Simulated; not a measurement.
**Worked example: self-consistent single point of Ti₂N (Imm2, 6 atoms in the cell) in the unnamed code**

Computed with LDA (PW92), default PAW files made with PBE (plane waves; the unnamed code).

This input was run:

Unnamed-code input:
```yaml
# Ti2N
crystal:
  lattice:
    - [-2.07492100, 2.07492100, 4.44057700]
    - [2.07492100, -2.07492100, 4.44057700]
    - [2.07492100, 2.07492100, -4.44057700]
  atoms:
    - { symbol: Ti, position: [0.98746000, 0.48746000, 0.50000000] }
    - { symbol: Ti, position: [0.23183000, 0.23183000, 0.00000000] }
    - { symbol: Ti, position: [0.76817000, 0.76817000, 0.00000000] }
    - { symbol: Ti, position: [0.51817000, 0.01817000, 0.50000000] }
    - { symbol: N, position: [0.75000000, 0.25000000, 0.50000000] }
    - { symbol: N, position: [0.00000000, 0.00000000, 0.00000000] }
basis:
  ecutwfc: 30.9 Ry
kpoints:
  mp_grid:
    grid: [5, 5, 5]
hamiltonian:
  xc: lda
  pseudopotentials:
    kind: paw
scf:
  occupations:
    method: fermi_dirac
    width: 0.0073 Ry
output:
  forces: true
  eigenvalues: true
  stress: true
```

Output (repeated stretches shortened):

```
WARN dft: RAYON_NUM_THREADS=1 ignored (pool sized by the plan → 1); use --threads N
Pseudopotentials: kind: paw
Pseudopotential: Ti, paw, valence charge 12
Pseudopotential: N, paw, valence charge 5
Crystal: 6 atoms, lattice volume = 76.472 Å³
Basis set: ecut = 420.4159175005146 eV, 1515 PW (Γ)
Bands: 35, of which v1, the nominal top of the filled ones, is band 29 counted from 1 (28 counted from 0)
Symmetry: 4 space group operations
Space group: Imm2 (ITA 44), of the structure as read, at distance tolerance 4.2e-5 Å
k-points: 27 of 125 (time reversal used)
PAW frozen core: Ti, regenerated for the run's functional, and the local potential with it
PAW frozen core: N, regenerated for the run's functional, and the local potential with it
Initial density: superposition of atomic densities (neutral atoms: chi_scale 0, normalization atom), corrected by the library's trained network
Initial wavefunctions: pseudopotential atomic-orbital guess
Eigensolver: davidson
Functional: x = slater, c = lda
SCF iter   1: F=—  HF=-10557.836715 eV  |F-HF|=—  |Δ(HF+E_count)|=         —  Δρ=9.35e-3  dr2=4.53e-2  ethr=1.77e-3  ⟨swp⟩=4.1  Hψ=3671  notcnv=0
all-band conjugate gradients solve this SCF's bands
preconditioner: auto → Kerker (q_TF=auto, 2.605 Å⁻¹)
SCF iter   2: F=—  HF=-10557.824697 eV  |F-HF|=—  |Δ(HF+E_count)|=   1.20e-2  Δρ=4.94e-3  dr2=1.53e-2  ethr=7.81e-5  ⟨swp⟩=1.6  Hψ=1195  notcnv=0
SCF iter   3: F=—  HF=-10557.819861 eV  |F-HF|=—  |Δ(HF+E_count)|=   4.84e-3  Δρ=9.03e-4  dr2=1.15e-3  ethr=2.64e-5  ⟨swp⟩=3.0  Hψ=1825  notcnv=0
SCF iter   4: F=—  HF=-10557.819489 eV  |F-HF|=—  |Δ(HF+E_count)|=   3.72e-4  Δρ=2.80e-4  dr2=7.69e-5  ethr=1.98e-6  ⟨swp⟩=2.0  Hψ=1235  notcnv=0
SCF iter   5: F=—  HF=-10557.819475 eV  |F-HF|=—  |Δ(HF+E_count)|=   1.37e-5  Δρ=1.57e-4  dr2=2.22e-5  ethr=1.33e-7  ⟨swp⟩=2.0  Hψ=1312  notcnv=0
SCF iter   6: F=—  HF=-10557.819471 eV  |F-HF|=—  |Δ(HF+E_count)|=   4.48e-6  Δρ=3.00e-5  dr2=5.16e-7  ethr=3.82e-8  ⟨swp⟩=2.0  Hψ=1289  notcnv=0
SCF iter   7: F=-10557.819471 eV  HF=-10557.819471 eV  |F-HF|=2.36e-8  |Δ(HF+E_count)|=   8.09e-8  Δρ=7.58e-6  dr2=4.33e-8  ethr=1.72e-10  ⟨swp⟩=5.8  Hψ=3489  notcnv=0
SCF 1 converged in 7 iterations: F = -10557.819471 eV  dr2 = 4.33e-8
SCF converged after 7 iterations
Free energy (F): -10557.819471 eV
Harris-Foulkes:  -10557.819471 eV  (|F-HF|=2.36e-8)
Internal energy: -10557.729917 eV  (E = F + TS)
E sigma→0 (E₀):  -10557.774694 eV
Entropy (-TS):   -0.089554 eV (-14.926 meV/atom)
Fermi energy:    13.767524 eV
--- Per-component energies (eV) ---
  E_band       = -572.250554
  E_kinetic    = 1353.618794
  E_local      = -3634.679140  (includes V_loc(G=0)·N_el)
  E_nonlocal   = 136.690636
  E_hartree    = 1469.185348
  E_xc         = -508.650164
  E_vxc        = -642.621637  (∫ρ·V_xc dr)
  E_paw        = -4230.225580  (= ΣΔE_a)
  E_vpaw       = -723.631735  (= ΣTr[D̂ρ^β])
  E_aug_tail   = 0.000549  (compensation charges beyond the density's cutoff)
  E_ewald      = -5145.134249
  E_core_change = 1.463889  (= ΣΔE_core)
  E_smearing   = -0.089554  (= −TS)
  E_closure    = 0.000000  (closes the sum)
  Σ components = -10557.819471   (vs F -10557.819471, Δ=0.00e0)
--- Forces (eV/Å), atoms counted from 1 ---
  atom   1  Ti     0.00000000     0.00000000    -1.03780906
  atom   2  Ti     0.00000000     0.00000000    -0.24703478
  atom   3  Ti     0.00000000     0.00000000     0.49122137
  atom   4  Ti     0.00000000     0.00000000     0.46525351
  atom   5  N      0.00000000     0.00000000     0.25480174
  atom   6  N      0.00000000     0.00000000     0.07357109
  max |Σ_I F_I| component: 3.86e-6 eV/Å
--- Stress (GPa, compression-positive) ---
      -11.656422       0.000000       0.000000
        0.000000     -11.594920       0.000000
        0.000000       0.000000     -13.797934
  P = ⅓ Tr σ = -12.3498 GPa (-123.498 kbar)
  The stress holds the Pulay correction. Without it, at fixed plane waves, as pw.x and ABINIT print it: P = -12.6778 GPa
--- Band table (eV; the first three rows and the last of 27) ---
  k-point 0: bands = ["-42.6143", "-42.4870", "-42.4792", "-42.4523", "-19.4189", "-19.3406", "-19.3336", "-19.2634", "-19.2437", "-19.1092", "-19.1041", "-19.0212", "-19.0050", "-18.8886", "-18.8711", "-18.8671", "-1.9062", "-1.2415", "8.8592", [...]
  k-point 1: bands = ["-42.5886", "-42.4926", "-42.4875", "-42.4634", "-19.4712", "-19.3768", "-19.3738", "-19.2198", "-19.1244", "-19.1052", "-19.0576", "-19.0251", "-18.9835", "-18.9789", "-18.9245", "-18.8719", "-1.4772", "-0.9261", "8.1597", [...]
  k-point 2: bands = ["-42.5367", "-42.5094", "-42.5023", "-42.4822", "-19.6079", "-19.5474", "-19.2450", "-19.2369", "-19.2230", "-19.0905", "-18.9786", "-18.9606", "-18.9523", "-18.9271", "-18.9045", "-18.8933", "-0.6481", "-0.4190", "7.2823", [...]
  k-point 26: bands = ["-42.5553", "-42.5440", "-42.4813", "-42.4524", "-19.4192", "-19.4150", "-19.2724", "-19.2186", "-19.1267", "-19.0927", "-19.0859", "-19.0345", "-19.0039", "-18.9676", "-18.9347", "-18.9239", "-1.3911", "-1.3122", "8.4252", [...]
```

The run converged in 7 iterations.

The starting cell comes from a database of computed structures (which also holds hypothetical and non-ambient phases and stackings), without a prior relaxation at this level. Its lattice was rescaled by up to half a per cent. One atom was moved a little off its site on purpose. Spin polarisation is off, so a magnetic state, if there is one, cannot be reached. With a pressure of about -12 GPa the cell is away from its equilibrium volume at this level. Forces in this geometry exceed 1 eV/Å. The unnamed code's pressure includes its estimate of the finite-basis (Pulay) stress.
